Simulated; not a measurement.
Consider ZrSe$_{2}$ in the CdI2 type structure (space group P-3m1, No. 164; a = 3.6599 Å, c = 5.8413 Å; layered, stacked along the Cartesian z axis; relaxed with 0.1 eV smearing). Axes: x lies along a and z along c of the hexagonal cell, and b has a positive y component. Zr sits at the origin and one Se at fractional (0.33333333, 0.66666667, 0.27534515), the other at its inverse.

Level of theory: PBEsol-D3(BJ), PAW, cutoff 420 eV, no spin-orbit coupling.

Modification: uniaxial strain ε_yy = −4.71 %, all other strain components held at zero; the atoms relax in the strained cell.

Question: Predict the new stress, largest internal atomic displacement and energy relative to the base.

Answer: The stress (xx, yy, zz, yz, xz, xy; compression positive) amounts to (1.2, 5.8, 1.0, 0.5, 0.0, 0.0) GPa; the largest internal atomic displacement comes out as 0.047 Å; the energy goes up by 19 meV/atom.

No phonon test of stability was made. All final runs are without spin polarisation.
